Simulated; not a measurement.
Start of a relaxation of (Ru,Mo) alloy cell MoRu7 (hexagonal close-packed start), prepared with a machine-learned potential:

```yaml
crystal:
  lattice:
    - [-0.00200, -4.75784, -4.34154]
    - [0.00200, 4.75784, -4.34154]
    - [5.49164, 0.00231, 4.34154]
  atoms:
    - { symbol: Ru, position: [0.58683, 0.41817, 0.25500] }
    - { symbol: Ru, position: [0.20589, 0.54162, 0.99751] }
    - { symbol: Ru, position: [0.70992, 0.04095, 0.00087] }
    - { symbol: Ru, position: [0.33452, 0.16826, 0.75278] }
    - { symbol: Ru, position: [0.45813, 0.79073, 0.49886] }
    - { symbol: Mo, position: [0.96024, 0.28055, 0.49078] }
    - { symbol: Ru, position: [0.08107, 0.91611, 0.24718] }
    - { symbol: Mo, position: [0.83067, 0.67588, 0.75655] }
    - { symbol: Ru, position: [0.53790, 0.20816, 0.50068] }
    - { symbol: Ru, position: [0.17057, 0.33364, 0.24898] }
    - { symbol: Ru, position: [0.66534, 0.82840, 0.24898] }
    - { symbol: Ru, position: [0.29533, 0.95883, 0.00087] }
    - { symbol: Ru, position: [0.41286, 0.58353, 0.74971] }
    - { symbol: Ru, position: [0.91618, 0.08686, 0.74971] }
    - { symbol: Ru, position: [0.04252, 0.71278, 0.50068] }
    - { symbol: Ru, position: [0.79203, 0.45553, 0.00086] }
```

Computed with r2SCAN (plane waves to 500 eV, PAW). Spin–orbit coupling is left out; the runs are not spin-polarised. Its k-point mesh 6×6×6, Fermi–Dirac width 0.05 eV.

Held fixed: nothing of the cell; free forces relaxed under 0.03 eV/Å.

Q: What does it relax into, and how much energy is released?

A: The energy falls by 0.276 eV, and the end has space group Cm, which the start had and the run cannot lower.

```yaml
crystal:
  lattice:
    - [0.00145, -4.71072, -4.28886]
    - [-0.00145, 4.71072, -4.28886]
    - [5.43938, -0.00168, 4.28886]
  atoms:
    - { symbol: Ru, position: [0.58191, 0.41688, 0.24880] }
    - { symbol: Ru, position: [0.20899, 0.54358, 0.00258] }
    - { symbol: Ru, position: [0.70639, 0.04098, 0.99738] }
    - { symbol: Ru, position: [0.33602, 0.16771, 0.75373] }
    - { symbol: Ru, position: [0.45786, 0.78884, 0.49670] }
    - { symbol: Mo, position: [0.95788, 0.28724, 0.49512] }
    - { symbol: Ru, position: [0.08270, 0.91801, 0.25071] }
    - { symbol: Mo, position: [0.83501, 0.67049, 0.75550] }
    - { symbol: Ru, position: [0.53924, 0.20776, 0.50026] }
    - { symbol: Ru, position: [0.16763, 0.33268, 0.24736] }
    - { symbol: Ru, position: [0.66468, 0.82972, 0.24736] }
    - { symbol: Ru, position: [0.29497, 0.95987, 0.00297] }
    - { symbol: Ru, position: [0.41434, 0.58239, 0.74915] }
    - { symbol: Ru, position: [0.91677, 0.08482, 0.74915] }
    - { symbol: Ru, position: [0.04250, 0.71103, 0.50026] }
    - { symbol: Ru, position: [0.79310, 0.45800, 0.00297] }
```
